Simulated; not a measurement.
Consider a 64-atom cell of Zn(S,Se) started in the zinc blende structure, site fractions S 0.125, Se 0.875, short-range order -0.05 among the nearest mixed sites of the first mixed sublattice (0 is random, a negative value favours unlike neighbours), space group Cm at the end. Its start:

```xyz
64
Lattice="11.4114 0.0000 0.0000 0.0000 11.4114 -0.0001 0.0000 -0.0001 11.4114" Properties=species:S:1:pos:R:3 pbc="T T T"
Zn     5.7058    -0.0005     0.0001
Zn     8.6127     2.8008    -0.0547
Zn     8.5597     0.0034     2.8562
Zn    -0.0546     0.0538    -0.0574
Zn     2.8484     2.8539    -0.0038
Zn     5.6584     5.7592    -0.0576
Zn     8.5586     8.5562    -0.0025
Zn     2.8463    -0.0068     2.8461
Zn     5.7160     2.8603     2.8499
Zn     8.6129     5.7612     2.9040
Zn     5.7160    -0.0030     5.7132
Zn     8.6150     2.9102     5.7630
Zn     8.6129     0.0511     8.6141
Zn     0.0020     5.7046     0.0006
Zn     2.9041     8.5043    -0.0544
Zn     0.0004     2.8533     2.8533
Zn     2.8486     5.7050     2.8562
Zn     5.7058     8.5586     2.8522
Zn     0.0004     0.0004     5.7062
Zn     2.8452     2.8592     5.7121
Zn     5.7067     5.7059     5.7056
Zn     8.6127     8.5038     5.6536
Zn     2.8486     0.0033     8.5579
Zn     5.7067     2.8528     8.5588
Zn     8.6139     5.6473     8.5001
Zn    -0.0546     8.5011     2.9066
Zn    -0.1081     5.7044     5.7120
Zn     2.8483     8.5547     5.7067
Zn    -0.1081     2.8591     8.5573
Zn     2.9028     5.7605     8.6134
Zn     5.6584     8.5009     8.6120
Zn     0.0020     8.5591     8.5573
Se     7.1483     1.4333     1.4110
Se     9.9756     4.2802     1.4256
Se     9.9805     1.4422     4.2951
Se     1.4103     1.4212     1.4107
Se     4.2853     4.2947     1.4106
Se     7.1337     7.1207     1.4255
Se     9.9953     9.9842     1.4256
Se     4.2795     1.4271     4.2799
Se     7.1640     4.2902     4.2899
S      9.9885     7.1181     4.2931
Se     7.1640     1.4370     7.1431
S      9.9917     4.2795     7.1324
S      9.9885     1.4402     9.9710
Se     1.4250     7.1415     1.4259
Se     4.2729     9.9693     1.4106
Se     1.3945     4.3000     4.3013
Se     4.2787     7.1315     4.2797
Se     7.1483     9.9695     4.2860
Se     1.3945     1.4484     7.1529
Se     4.2737     4.2947     7.1476
Se     7.1485     7.1260     7.1375
Se     9.9756     9.9841     7.1329
Se     4.2787     1.4268     9.9843
Se     7.1485     4.2846     9.9788
Se     9.9810     7.1161     9.9690
Se     1.4103     9.9692     4.2740
Se     1.4083     7.1053     7.1272
Se     4.2853     9.9691     7.1474
Se     1.4083     4.2743     9.9581
S      4.2795     7.1310     9.9839
Se     7.1337     9.9840     9.9735
Se     1.4250     9.9844     9.9942
```

The mixing enthalpy is taken against the end members in the zinc blende type, relaxed in the same cell and mesh.

These are PBE (plane waves to 420 eV, PAW) values and carry that method's errors. No spin–orbit coupling; PBE gaps are too small against experiment. Its k-point mesh 2×2×2 shifted by 0.5, 0.5, 0.5, Fermi–Dirac width 0.01 eV.

```
end member  weight  volume per atom (Å³)  PBE gap (eV)
----------  ------  --------------------  ------------
ZnS          0.125                 20.19          2.01
ZnSe         0.875                 23.56          1.15
```

Task: Predict the alloy's volume, bond lengths, mixing enthalpy and gap.

Result: 
- volume per atom = 23.11 Å³
- Se–Zn bonds (within 1.22 times the sum of covalent radii) = 2.478 Å on average, from 2.467 to 2.495 (112)
- S–Zn bonds (within 1.22 times the sum of covalent radii) = 2.391 Å on average, from 2.374 to 2.403 (16)
- mixing enthalpy per site of the mixed sublattice = 8 meV
- departure of the mean lattice parameter from Vegard's line = under 0.15 %, inside the noise of the relaxations
- PBE gap over the mesh and listed points off it = 1.21 eV
